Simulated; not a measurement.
Start of a relaxation of Hf-slab on MoSe2 (a run towards one local minimum of the spacing) (MoSe2 trigonal-prismatic (1H); facing atoms over hollows or bridges; layers strained to one cell):

```yaml
crystal:
  lattice:
    - [3.28228, 0.00000, 0.00000]
    - [-1.64114, 2.84254, 0.00000]
    - [0.00000, 0.00000, 31.74000]
  atoms:
    - { symbol: Se, position: [0.66667, 0.33333, 0.28355] }
    - { symbol: Mo, position: [0.33333, 0.66667, 0.33617] }
    - { symbol: Se, position: [0.66667, 0.33333, 0.38878] }
    - { symbol: Hf, position: [0.00000, 0.00000, 0.48015] }
    - { symbol: Hf, position: [0.66667, 0.33333, 0.55892] }
    - { symbol: Hf, position: [0.00000, 0.00000, 0.63768] }
    - { symbol: Hf, position: [0.66667, 0.33333, 0.71645] }
```

Level of theory: PBE+D3(BJ) (plane waves to 420 eV, PAW). Spin–orbit coupling is left out; the runs are not spin-polarised. Its k-point mesh 15×15×1, Fermi–Dirac width 0.05 eV. A dipole correction is on.

Held fixed: the whole cell; x and y of atoms 6, 7 are held; free forces relaxed under 0.012 eV/Å.

Question: What does it relax into, and how much energy is released?

Answer: The energy falls by 0.414 eV, and the end has space group P3m1, which the start had and the run cannot lower; the largest move of an atom within the cell is 0.490 Å (Se3).

```yaml
crystal:
  lattice:
    - [3.28228, 0.00000, 0.00000]
    - [-1.64114, 2.84254, 0.00000]
    - [0.00000, 0.00000, 31.74000]
  atoms:
    - { symbol: Se, position: [0.66667, 0.33333, 0.29457] }
    - { symbol: Mo, position: [0.33333, 0.66667, 0.34672] }
    - { symbol: Se, position: [0.66667, 0.33333, 0.40423] }
    - { symbol: Hf, position: [0.00000, 0.00000, 0.47470] }
    - { symbol: Hf, position: [0.66667, 0.33333, 0.54889] }
    - { symbol: Hf, position: [0.00000, 0.00000, 0.62992] }
    - { symbol: Hf, position: [0.66667, 0.33333, 0.70267] }
```
